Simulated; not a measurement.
Starting geometry of a relaxation of a model of amorphous Si24O51La2, as a machine-learned potential (CHGNet) left it. It is a model cell: composition and starting density were chosen by hand, and all elements were melted together.

```
CELL_PARAMETERS angstrom
     10.53725     0.00000     0.00000
      0.00000    10.53725     0.00000
      0.00000     0.00000    10.53725
ATOMIC_POSITIONS crystal
  Si 0.65068 0.39331 0.71368
  Si 0.16015 0.86073 0.57253
  Si 0.96682 0.31476 0.15435
  Si 0.43809 0.35597 0.78113
  Si 0.87417 0.55343 0.75319
  Si 0.14079 0.58283 0.68670
  Si 0.83849 0.83492 0.21800
  Si 0.38132 0.81847 0.39111
  Si 0.22327 0.75280 0.88126
  Si 0.82256 0.05796 0.83242
  Si 0.02766 0.25758 0.43529
  Si 0.35860 0.03756 0.98109
  Si 0.33134 0.78173 0.13547
  Si 0.60885 0.98439 0.31009
  Si 0.90987 0.80514 0.91731
  Si 0.49309 0.87970 0.79829
  Si 0.27704 0.36259 0.55421
  Si 0.81557 0.46164 0.50677
  Si 0.44860 0.30438 0.06182
  Si 0.10412 0.00312 0.82280
  Si 0.69277 0.98777 0.59145
  Si 0.70728 0.17818 0.09391
  Si 0.82042 0.55756 0.23232
  Si 0.93303 0.97421 0.44256
  O  0.82611 0.24171 0.16664
  O  0.04428 0.27173 0.28411
  O  0.14763 0.97348 0.68002
  O  0.88017 0.69600 0.27051
  O  0.57275 0.91364 0.66400
  O  0.76722 0.44911 0.80339
  O  0.30314 0.86074 0.51907
  O  0.07046 0.84259 0.87619
  O  0.94011 0.37515 0.49244
  O  0.16470 0.26714 0.50636
  O  0.75843 0.50520 0.37015
  O  0.87756 0.66457 0.86241
  O  0.68878 0.86070 0.25227
  O  0.36828 0.92269 0.08178
  O  0.06210 0.89427 0.46161
  O  0.56989 0.26944 0.76365
  O  0.21588 0.04547 0.91623
  O  0.64696 0.04364 0.45170
  O  0.52251 0.48796 0.73534
  O  0.46820 0.01625 0.87200
  O  0.33499 0.82727 0.80402
  O  0.31725 0.31349 0.70007
  O  0.82420 0.91435 0.54031
  O  0.90887 0.95201 0.28987
  O  0.37786 0.16862 0.05793
  O  0.01749 0.50143 0.73598
  O  0.56786 0.77068 0.87376
  O  0.93134 0.46702 0.18115
  O  0.41978 0.40109 0.17317
  O  0.27408 0.79079 0.27838
  O  0.88218 0.82874 0.06592
  O  0.97718 0.08829 0.83021
  O  0.40732 0.38393 0.92983
  O  0.83078 0.58440 0.60514
  O  0.46411 0.93760 0.33247
  O  0.63047 0.09028 0.19776
  O  0.39994 0.37726 0.46738
  O  0.21673 0.50532 0.58075
  O  0.44486 0.67874 0.13168
  O  0.69473 0.56643 0.14545
  O  0.95446 0.12498 0.47110
  O  0.21352 0.61179 0.82167
  O  0.46591 0.69577 0.42088
  O  0.11077 0.72492 0.63232
  O  0.69829 0.37857 0.56866
  O  0.60417 0.28615 0.04746
  O  0.22123 0.73703 0.03308
  O  0.82657 0.90159 0.83476
  O  0.03798 0.29043 0.02516
  O  0.74937 0.08999 0.69900
  O  0.75610 0.10827 0.96181
  La 0.56119 0.58913 0.98033
  La 0.50721 0.50863 0.33724
```

Calculation: PBE, scalar-relativistic without spin-orbit coupling (plane waves to 420 eV, PAW). Sampling: the zone centre alone; Fermi-Dirac width 0.02 eV; no spin polarisation. The cell may change its volume and shape.

Neighbours within Si-Si 2.60 Å, Si-O 2.00 Å, Si-La 3.20 Å, O-O 1.58 Å, O-La 3.00 Å, La-La 3.96 Å count as bonded. Two cations that share two anions don't count as bonded, nor two that share one unless they lie closer than Si-Si 2.38 Å, Si-La 3.11 Å, La-La 3.85 Å.

Question: What does the relaxation do?

Answer: The energy falls by 13 meV/atom in 29 steps, and the largest force component goes from 2.30 to 0.028 eV/Å. The calculation finished and met its thresholds. The volume changes by -0.3 %, to 1166.6 Å³ (the energy change holds a step of up to some meV/atom where a fresh plane-wave basis is taken at the new cell). Stress components of up to 0.1 GPa stay. Mean coordination at one set of cut-offs (metal atoms count anions alone where O, N, F or Cl are present): Si 4.00 to 4.00, O 2.10 to 2.10, La 5.50 to 5.50. A later run seeded with moments lost them.

Question: How do the atoms move (Å, apart from the cell's own change and a common shift)?

Answer: 
```json
[
 {"atom": "O57", "dx": "-0.30", "dy": "-0.87", "dz": "-0.22"},
 {"atom": "O53", "dx": "0.17", "dy": "0.33", "dz": "-0.61"},
 {"atom": "O40", "dx": "-0.09", "dy": "-0.25", "dz": "-0.40"},
 {"atom": "O49", "dx": "-0.06", "dy": "-0.03", "dz": "0.45"},
 {"atom": "Si4", "dx": "-0.11", "dy": "-0.36", "dz": "-0.20"},
 {"atom": "O61", "dx": "-0.01", "dy": "0.09", "dz": "-0.41"},
 {"atom": "O34", "dx": "-0.06", "dy": "0.21", "dz": "-0.34"},
 {"atom": "O46", "dx": "-0.01", "dy": "-0.08", "dz": "-0.39"},
 {"atom": "O75", "dx": "-0.01", "dy": "-0.30", "dz": "0.24"},
 {"atom": "O73", "dx": "-0.10", "dy": "0.21", "dz": "-0.31"},
 {"atom": "O43", "dx": "-0.06", "dy": "-0.29", "dz": "0.21"},
 {"atom": "La77", "dx": "-0.01", "dy": "0.22", "dz": "-0.28"},
 {"atom": "O56", "dx": "0.06", "dy": "-0.14", "dz": "0.32"},
 {"atom": "O25", "dx": "-0.15", "dy": "0.29", "dz": "-0.11"},
 {"atom": "O41", "dx": "-0.02", "dy": "-0.06", "dz": "0.34"},
 {"atom": "Si12", "dx": "-0.05", "dy": "0.00", "dz": "0.33"},
 {"atom": "O26", "dx": "-0.10", "dy": "0.01", "dz": "-0.29"},
 {"atom": "O70", "dx": "-0.07", "dy": "-0.25", "dz": "-0.16"},
 {"atom": "O60", "dx": "-0.02", "dy": "0.17", "dz": "0.24"},
 {"atom": "Si11", "dx": "-0.05", "dy": "0.12", "dz": "-0.26"},
 {"atom": "Si20", "dx": "0.06", "dy": "-0.06", "dz": "0.28"},
 {"atom": "O74", "dx": "0.15", "dy": "-0.07", "dz": "0.24"},
 {"atom": "Si17", "dx": "0.02", "dy": "0.08", "dz": "-0.27"},
 {"atom": "Si3", "dx": "-0.04", "dy": "0.15", "dz": "-0.24"},
 {"atom": "O38", "dx": "-0.11", "dy": "0.01", "dz": "0.25"},
 {"atom": "O39", "dx": "0.11", "dy": "0.19", "dz": "0.16"},
 {"atom": "O33", "dx": "-0.06", "dy": "0.11", "dz": "-0.24"},
 {"atom": "Si10", "dx": "0.07", "dy": "-0.19", "dz": "0.18"},
 {"atom": "O37", "dx": "0.09", "dy": "0.21", "dz": "0.13"},
 {"atom": "O48", "dx": "0.26", "dy": "-0.04", "dz": "0.01"},
 {"atom": "O44", "dx": "-0.01", "dy": "0.01", "dz": "0.26"},
 {"atom": "O42", "dx": "0.04", "dy": "0.12", "dz": "0.22"},
 {"atom": "O27", "dx": "0.10", "dy": "-0.02", "dz": "0.23"},
 {"atom": "Si14", "dx": "0.05", "dy": "0.16", "dz": "0.18"},
 {"atom": "O54", "dx": "0.07", "dy": "-0.11", "dz": "0.19"},
 {"atom": "Si1", "dx": "-0.06", "dy": "-0.17", "dz": "-0.09"},
 {"atom": "Si19", "dx": "-0.05", "dy": "-0.12", "dz": "-0.15"},
 {"atom": "O59", "dx": "0.04", "dy": "0.08", "dz": "0.17"},
 {"atom": "O62", "dx": "0.15", "dy": "0.07", "dz": "-0.07"},
 {"atom": "O50", "dx": "-0.03", "dy": "-0.01", "dz": "-0.18"},
 {"atom": "O72", "dx": "0.07", "dy": "-0.16", "dz": "-0.03"},
 {"atom": "O32", "dx": "0.03", "dy": "-0.09", "dz": "0.15"},
 {"atom": "O31", "dx": "0.06", "dy": "0.01", "dz": "0.17"},
 {"atom": "O67", "dx": "0.12", "dy": "0.12", "dz": "0.03"},
 {"atom": "O52", "dx": "0.11", "dy": "0.14", "dz": "0.00"},
 {"atom": "O30", "dx": "-0.08", "dy": "-0.13", "dz": "-0.09"},
 {"atom": "O69", "dx": "-0.08", "dy": "-0.01", "dz": "-0.15"},
 {"atom": "O71", "dx": "0.04", "dy": "-0.11", "dz": "0.12"},
 {"atom": "Si16", "dx": "-0.01", "dy": "0.03", "dz": "0.16"},
 {"atom": "Si24", "dx": "0.13", "dy": "0.09", "dz": "0.02"},
 {"atom": "Si18", "dx": "-0.07", "dy": "0.04", "dz": "-0.14"},
 {"atom": "Si21", "dx": "0.06", "dy": "0.07", "dz": "0.13"},
 {"atom": "O63", "dx": "0.09", "dy": "0.13", "dz": "-0.01"},
 {"atom": "La76", "dx": "0.12", "dy": "0.03", "dz": "-0.09"},
 {"atom": "O65", "dx": "0.04", "dy": "0.11", "dz": "-0.09"},
 {"atom": "O36", "dx": "-0.09", "dy": "-0.11", "dz": "0.01"},
 {"atom": "Si8", "dx": "0.09", "dy": "0.02", "dz": "0.11"},
 {"atom": "O29", "dx": "0.02", "dy": "0.06", "dz": "0.13"},
 {"atom": "O35", "dx": "-0.08", "dy": "0.09", "dz": "-0.05"},
 {"atom": "Si9", "dx": "-0.02", "dy": "-0.04", "dz": "0.12"},
 {"atom": "O66", "dx": "-0.11", "dy": "0.05", "dz": "-0.05"},
 {"atom": "O45", "dx": "0.01", "dy": "0.00", "dz": "0.13"},
 {"atom": "Si5", "dx": "-0.04", "dy": "-0.10", "dz": "-0.07"},
 {"atom": "Si2", "dx": "0.00", "dy": "0.04", "dz": "0.12"},
 {"atom": "O64", "dx": "0.09", "dy": "0.02", "dz": "-0.07"},
 {"atom": "O28", "dx": "-0.06", "dy": "0.10", "dz": "0.01"},
 {"atom": "Si13", "dx": "0.01", "dy": "-0.03", "dz": "0.11"},
 {"atom": "O47", "dx": "0.02", "dy": "0.10", "dz": "-0.03"},
 {"atom": "Si15", "dx": "-0.03", "dy": "-0.10", "dz": "-0.01"},
 {"atom": "Si6", "dx": "0.00", "dy": "0.05", "dz": "-0.09"},
 {"atom": "Si7", "dx": "0.05", "dy": "0.06", "dz": "0.07"},
 {"atom": "Si23", "dx": "0.03", "dy": "0.07", "dz": "-0.06"},
 {"atom": "Si22", "dx": "-0.07", "dy": "0.02", "dz": "0.06"},
 {"atom": "O55", "dx": "-0.09", "dy": "-0.01", "dz": "0.00"},
 {"atom": "O51", "dx": "-0.04", "dy": "0.04", "dz": "0.03"},
 {"atom": "O58", "dx": "-0.04", "dy": "-0.04", "dz": "-0.01"},
 {"atom": "O68", "dx": "-0.04", "dy": "0.01", "dz": "-0.03"}
]
```
